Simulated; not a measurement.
Start of a relaxation of (GaP)10/(InP)8 zinc blende (111) superlattice on GaP:

```yaml
crystal:
  lattice:
    - [3.89351, 0.00000, 0.00000]
    - [-1.94675, 3.37188, 0.00000]
    - [0.00000, 0.00000, 60.74933]
  atoms:
    - { symbol: Ga, position: [0.00000, 0.00000, 0.00000] }
    - { symbol: P, position: [0.00000, 0.00000, 0.03925] }
    - { symbol: Ga, position: [0.33333, 0.66667, 0.05233] }
    - { symbol: P, position: [0.33333, 0.66667, 0.09157] }
    - { symbol: Ga, position: [0.66667, 0.33333, 0.10465] }
    - { symbol: P, position: [0.66667, 0.33333, 0.14390] }
    - { symbol: Ga, position: [0.00000, 0.00000, 0.15698] }
    - { symbol: P, position: [0.00000, 0.00000, 0.19623] }
    - { symbol: Ga, position: [0.33333, 0.66667, 0.20931] }
    - { symbol: P, position: [0.33333, 0.66667, 0.24855] }
    - { symbol: Ga, position: [0.66667, 0.33333, 0.26163] }
    - { symbol: P, position: [0.66667, 0.33333, 0.30088] }
    - { symbol: Ga, position: [0.00000, 0.00000, 0.31396] }
    - { symbol: P, position: [0.00000, 0.00000, 0.35321] }
    - { symbol: Ga, position: [0.33333, 0.66667, 0.36629] }
    - { symbol: P, position: [0.33333, 0.66667, 0.40553] }
    - { symbol: Ga, position: [0.66667, 0.33333, 0.41861] }
    - { symbol: P, position: [0.66667, 0.33333, 0.45786] }
    - { symbol: Ga, position: [0.00000, 0.00000, 0.47094] }
    - { symbol: P, position: [0.00000, 0.00000, 0.51019] }
    - { symbol: In, position: [0.33333, 0.66667, 0.52508] }
    - { symbol: P, position: [0.33333, 0.66667, 0.56978] }
    - { symbol: In, position: [0.66667, 0.33333, 0.58467] }
    - { symbol: P, position: [0.66667, 0.33333, 0.62937] }
    - { symbol: In, position: [0.00000, 0.00000, 0.64427] }
    - { symbol: P, position: [0.00000, 0.00000, 0.68896] }
    - { symbol: In, position: [0.33333, 0.66667, 0.70386] }
    - { symbol: P, position: [0.33333, 0.66667, 0.74855] }
    - { symbol: In, position: [0.66667, 0.33333, 0.76345] }
    - { symbol: P, position: [0.66667, 0.33333, 0.80814] }
    - { symbol: In, position: [0.00000, 0.00000, 0.82304] }
    - { symbol: P, position: [0.00000, 0.00000, 0.86773] }
    - { symbol: In, position: [0.33333, 0.66667, 0.88263] }
    - { symbol: P, position: [0.33333, 0.66667, 0.92733] }
    - { symbol: In, position: [0.66667, 0.33333, 0.94222] }
    - { symbol: P, position: [0.66667, 0.33333, 0.98692] }
```

The numbers are results of PBE (plane waves to 420 eV, PAW), not measurements. No spin–orbit coupling. Its k-point mesh 9×9×1, Fermi–Dirac width 0.01 eV.

Held fixed: cell quantities a, b, angles; free forces relaxed under 0.02 eV/Å.

Task: What does it relax into, and how much energy is released?

Result: The energy falls by 0.940 eV, and the end has space group P3m1, which the start had and the run cannot lower.

```yaml
crystal:
  lattice:
    - [3.89351, 0.00000, 0.00000]
    - [-1.94675, 3.37188, 0.00000]
    - [0.00000, 0.00000, 60.61919]
  atoms:
    - { symbol: Ga, position: [0.00000, 0.00000, 0.99904] }
    - { symbol: P, position: [0.00000, 0.00000, 0.03838] }
    - { symbol: Ga, position: [0.33333, 0.66667, 0.05150] }
    - { symbol: P, position: [0.33333, 0.66667, 0.09082] }
    - { symbol: Ga, position: [0.66667, 0.33333, 0.10395] }
    - { symbol: P, position: [0.66667, 0.33333, 0.14326] }
    - { symbol: Ga, position: [0.00000, 0.00000, 0.15639] }
    - { symbol: P, position: [0.00000, 0.00000, 0.19570] }
    - { symbol: Ga, position: [0.33333, 0.66667, 0.20883] }
    - { symbol: P, position: [0.33333, 0.66667, 0.24814] }
    - { symbol: Ga, position: [0.66667, 0.33333, 0.26127] }
    - { symbol: P, position: [0.66667, 0.33333, 0.30058] }
    - { symbol: Ga, position: [0.00000, 0.00000, 0.31372] }
    - { symbol: P, position: [0.00000, 0.00000, 0.35303] }
    - { symbol: Ga, position: [0.33333, 0.66667, 0.36616] }
    - { symbol: P, position: [0.33333, 0.66667, 0.40547] }
    - { symbol: Ga, position: [0.66667, 0.33333, 0.41861] }
    - { symbol: P, position: [0.66667, 0.33333, 0.45793] }
    - { symbol: Ga, position: [0.00000, 0.00000, 0.47102] }
    - { symbol: P, position: [0.00000, 0.00000, 0.51011] }
    - { symbol: In, position: [0.33333, 0.66667, 0.52743] }
    - { symbol: P, position: [0.33333, 0.66667, 0.56942] }
    - { symbol: In, position: [0.66667, 0.33333, 0.58686] }
    - { symbol: P, position: [0.66667, 0.33333, 0.62886] }
    - { symbol: In, position: [0.00000, 0.00000, 0.64630] }
    - { symbol: P, position: [0.00000, 0.00000, 0.68831] }
    - { symbol: In, position: [0.33333, 0.66667, 0.70575] }
    - { symbol: P, position: [0.33333, 0.66667, 0.74775] }
    - { symbol: In, position: [0.66667, 0.33333, 0.76520] }
    - { symbol: P, position: [0.66667, 0.33333, 0.80720] }
    - { symbol: In, position: [0.00000, 0.00000, 0.82464] }
    - { symbol: P, position: [0.00000, 0.00000, 0.86665] }
    - { symbol: In, position: [0.33333, 0.66667, 0.88409] }
    - { symbol: P, position: [0.33333, 0.66667, 0.92610] }
    - { symbol: In, position: [0.66667, 0.33333, 0.94354] }
    - { symbol: P, position: [0.66667, 0.33333, 0.98587] }
```
